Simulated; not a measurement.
Worked example: self-consistent single point of Nb3Au2 (I4mm, 5 atoms in the cell) in the unnamed code.

Computed with PBEsol, default PAW files made with PBE (plane waves; the unnamed code).

The change in words: lattice scaled by 0.98; kpoints.mp_grid.grid: 9 9 9 → 18 18 18; scf.occupations.width: 0.1 eV → 0.05 eV. Reference geometry:
```yaml
crystal:
  lattice:
    - [-1.71293, 1.71293, 7.68388]
    - [1.71293, -1.71293, 7.68388]
    - [1.71293, 1.71293, -7.68388]
  atoms:
    - { symbol: Nb, position: [0.00325, 0.00325, 0.00000] }
    - { symbol: Nb, position: [0.39924, 0.39924, 0.00000] }
    - { symbol: Nb, position: [0.60076, 0.60076, 0.00000] }
    - { symbol: Au, position: [0.19977, 0.19977, 0.00000] }
    - { symbol: Au, position: [0.80023, 0.80023, 0.00000] }
```

Reference input (self-consistent single point, DFT, PBEsol, plane waves, default PAW files made with PBE): basis.ecutwfc = 420 eV; kpoints.mp_grid.grid = 9 9 9; hamiltonian.xc = pbesol; hamiltonian.pseudopotentials = {kind: paw} (the program's default PAW files); scf.occupations.method = fermi_dirac; scf.occupations.width = 0.1 eV. This run's input differs from it in these lines:

Unnamed-code input:
```diff
@@ -3,5 +3,5 @@
   lattice:
-    - [-1.71292800, 1.71292800, 7.68388300]
-    - [1.71292800, -1.71292800, 7.68388300]
-    - [1.71292800, 1.71292800, -7.68388300]
+    - [-1.67866900, 1.67866900, 7.53020500]
+    - [1.67866900, -1.67866900, 7.53020500]
+    - [1.67866900, 1.67866900, -7.53020500]
   atoms:
@@ -15,3 +15,3 @@
 kpoints:
-  mp_grid: { grid: [9, 9, 9] }
+  mp_grid: { grid: [18, 18, 18] }
 hamiltonian:
@@ -20,3 +20,3 @@
 scf:
-  occupations: { method: fermi_dirac, width: 0.1 }
+  occupations: { method: fermi_dirac, width: 0.05 }
 output:
```

The program printed (abridged):

```
SCF iter   1: F=—  HF=-39501.478483 eV  |F-HF|=—  |Δ(HF+E_count)|=         —  Δρ=6.85e-3  dr2=4.91e-2  ethr=1.77e-3  ⟨swp⟩=5.7  Hψ=69577  notcnv=0  defer=15
all-band conjugate gradients solve this SCF's bands
preconditioner: auto → Kerker (q_TF=auto, 2.684 Å⁻¹)
SCF iter   2: F=—  HF=-39501.474914 eV  |F-HF|=—  |Δ(HF+E_count)|=   3.57e-3  Δρ=3.56e-3  dr2=1.46e-2  ethr=6.38e-5  ⟨swp⟩=2.2  Hψ=31389  notcnv=0  defer=44
SCF iter   3: F=—  HF=-39501.472511 eV  |F-HF|=—  |Δ(HF+E_count)|=   2.40e-3  Δρ=4.81e-4  dr2=4.35e-4  ethr=1.89e-5  ⟨swp⟩=2.1  Hψ=30481  notcnv=0  defer=44
SCF iter   4: F=—  HF=-39501.472457 eV  |F-HF|=—  |Δ(HF+E_count)|=   5.48e-5  Δρ=1.04e-4  dr2=3.18e-5  ethr=5.65e-7  ⟨swp⟩=2.0  Hψ=26678  notcnv=0  defer=44
SCF iter   5: F=—  HF=-39501.472443 eV  |F-HF|=—  |Δ(HF+E_count)|=   1.31e-5  Δρ=2.65e-5  dr2=1.43e-6  ethr=4.13e-8  ⟨swp⟩=2.0  Hψ=27274  notcnv=0  defer=51
SCF iter   6: F=-39501.472443 eV  HF=-39501.472443 eV  |F-HF|=3.01e-8  |Δ(HF+E_count)|=   1.37e-7  Δρ=5.66e-6  dr2=4.53e-8  ethr=1.30e-10  ⟨swp⟩=7.1  Hψ=90430  notcnv=0
SCF 1 converged in 6 iterations: F = -39501.472443 eV  dr2 = 4.53e-8
Free energy (F): -39501.472443 eV
Internal energy: -39501.444148 eV  (E = F + TS)
E sigma→0 (E₀):  -39501.458296 eV
Entropy (-TS):   -0.028295 eV (-5.659 meV/atom)
Fermi energy:    20.004079 eV
--- Forces (eV/Å), atoms counted from 1 ---
  atom   1  Nb     0.00000000     0.00000000    -0.80758300
  atom   2  Nb     0.00000000     0.00000000     0.41208738
  atom   3  Nb    -0.00000000     0.00000000     0.12465967
  atom   4  Au     0.00000000     0.00000000     0.18036834
  atom   5  Au     0.00000000    -0.00000000     0.09044413
--- Stress (GPa, compression-positive) ---
        3.411475       0.000000      -0.000000
        0.000000       3.411475       0.000000
       -0.000000       0.000000       3.397649
  P = ⅓ Tr σ = 3.4069 GPa (34.069 kbar)
  The stress holds the Pulay correction. Without it, at fixed plane waves, as pw.x and ABINIT print it: P = 3.3706 GPa
```

The run converged in 6 iterations. Against the reference run the free energy drops by 8.2 meV/atom, the pressure goes from -7.71 to 3.41 GPa and the largest force goes from 0.678 to 0.808 eV/Å.

The starting cell comes from a database of computed structures (which also holds hypothetical and non-ambient phases and stackings), without a prior relaxation at this level. Its lattice was rescaled by up to half a per cent. One atom was moved a little off its site on purpose. For this run, on top of that: lattice scaled by 0.98. Spin polarisation is off. With a pressure of about 3 GPa the cell is away from its equilibrium volume at this level. The unnamed code's pressure includes its estimate of the finite-basis (Pulay) stress.

Cost on one core of a shared machine: roughly 2 min.
